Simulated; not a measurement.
Input and output of a zone-centre phonon calculation for Ca2AsI (R-3m, 4 atoms in the cell).

Computed with LDA (PW92), default PAW files made with PBE (plane waves).

```xyz
4
Lattice="2.2048 1.2730 7.4732 -2.2048 1.2730 7.4732 0.0000 -2.5459 7.4732" Properties=species:S:1:pos:R:3 pbc="T T T"
Ca     0.0000     0.0000     5.1852
Ca     0.0000     0.0000    17.2344
As     0.0000     0.0000    11.2098
I      0.0000     0.0000     0.0000
```

Reference input (self-consistent single point, DFT, LDA (PW92), plane waves, default PAW files made with PBE): basis.ecutwfc = 30.9 Ry; kpoints.mp_grid.grid = 7 7 7; hamiltonian.xc = lda; hamiltonian.pseudopotentials = {kind: paw} (the program's default PAW files); scf.occupations.method = fixed. This run's input differs from it in these lines:

```diff
@@ -19,6 +19,6 @@
   occupations: { method: fixed }
-output:
-  forces: true
-  eigenvalues: true
-  stress: true
+phonons:
+  method: dfpt
+  dielectric: true
+  rigid_motions: translations
```

Output (repeated stretches shortened):

```
SCF iter   1: F=—  HF=-15680.527544 eV  |F-HF|=—  |Δ(HF+E_count)|=         —  Δρ=4.40e-3  dr2=1.22e-2  ethr=1.77e-3  ⟨swp⟩=6.1  Hψ=13632  notcnv=0  defer=328
all-band conjugate gradients solve this SCF's bands
preconditioner: auto → Resta (q_TF=auto, 2.355 Å⁻¹)
SCF iter   2: F=—  HF=-15680.525395 eV  |F-HF|=—  |Δ(HF+E_count)|=   2.15e-3  Δρ=2.44e-3  dr2=4.43e-3  ethr=2.35e-5  ⟨swp⟩=3.1  Hψ=5016  notcnv=0  defer=397
   [... lines left out ...]
SCF iter   6: F=—  HF=-15680.524956 eV  |F-HF|=—  |Δ(HF+E_count)|=   3.46e-5  Δρ=1.37e-5  dr2=2.24e-7  ethr=3.50e-9  ⟨swp⟩=2.0  Hψ=4987  notcnv=0  defer=385
SCF iter   7: F=—  HF=-15680.524956 eV  |F-HF|=—  |Δ(HF+E_count)|=   3.78e-8  Δρ=3.78e-6  dr2=2.69e-8  ethr=4.31e-10  ⟨swp⟩=2.8  Hψ=5191  notcnv=0  defer=385
SCF iter   8: F=—  HF=-15680.524956 eV  |F-HF|=—  |Δ(HF+E_count)|=   4.53e-9  Δρ=7.90e-7  dr2=1.84e-9  ethr=5.18e-11  ⟨swp⟩=2.0  Hψ=4474  notcnv=0  defer=385
SCF iter   9: F=-15680.524956 eV  HF=-15680.524956 eV  |F-HF|=2.18e-11  |Δ(HF+E_count)|=  2.40e-10  Δρ=1.69e-7  dr2=7.79e-11  ethr=1.00e-12  ⟨swp⟩=17.6  Hψ=28704  notcnv=0
SCF 1 converged in 9 iterations: F = -15680.524956 eV  dr2 = 7.79e-11
DFPT response loops at Γ: preconditioner auto → Resta (q_TF=auto, 2.355 Å⁻¹)  ε∞=6.3 (no band partly filled) …
── the response to a field inside a basis, on 10×10×10 k-points: an SCF that follows is theirs, and a resumed run solves both again ──
Crystal: 4 atoms, lattice volume = 125.850 Å³
Bands: 27, of which v1, the nominal top of the filled ones, is band 26 counted from 1 (25 counted from 0)
k-points: 110 of 1000
Initial density: handed on by an earlier stage of this run
Initial wavefunctions: pseudopotential atomic-orbital guess (no wavefunctions were taken with the density)
Eigensolver: Dense (110 Hₖ)
   [... lines left out ...]
WARN: field response: ε∞ stands inside a basis, on 10×10×10 points …
Free energy (F): -15680.524956 eV
Fermi energy:    6.510545 eV
   [... lines left out ...]
         76.65      1             1.5581
   [... 5 lines left out ...]
  optical modes at Γ + LO–TO along q̂ = [0.0000, 0.0000, 1.0000]:
      ω (cm⁻¹)  modes    IR ((D/Å)²/amu)
         46.54      2             1.2671
         91.12      1             0.4532
        139.47      2             0.0000
        170.78      2            19.0186
        211.97      1             6.6038
        215.65      1             0.0000
```

The run's two SCFs, the second on the denser mesh of the field response, took 13 iterations in all. 

Summary of the result:
| Property | Result |
|---|---|
| Free energy E − TS (on the zero of these files) | -15680.5250 eV |
| Top of the valence band (on the code's own zero) | 6.51 eV |
| Gap on the k-point mesh | 1.52 eV |
| Zone-centre frequencies (cm⁻¹; negative means imaginary) | 0, 0, 0, 47, 47, 77, 139, 139, 166, 171, 171, 216 |
| ε∞, solved inside a basis on 10×10×10 k-points (xx, yy, zz) | 6.66, 6.66, 6.03 |
| Born charges, from the same field response (mean of the diagonal, e) | Ca 2.26, Ca 2.26, As -2.97, I -1.54 |

The starting cell comes from a database of computed structures (which also holds hypothetical and non-ambient phases and stackings), without a prior relaxation at this level. Its lattice was rescaled by up to half a per cent. Spin-orbit coupling is off. The frequencies listed for the zone centre hold no LO-TO term.

Cost on one core of a shared machine: roughly 9 min.

Keys are those of the program.
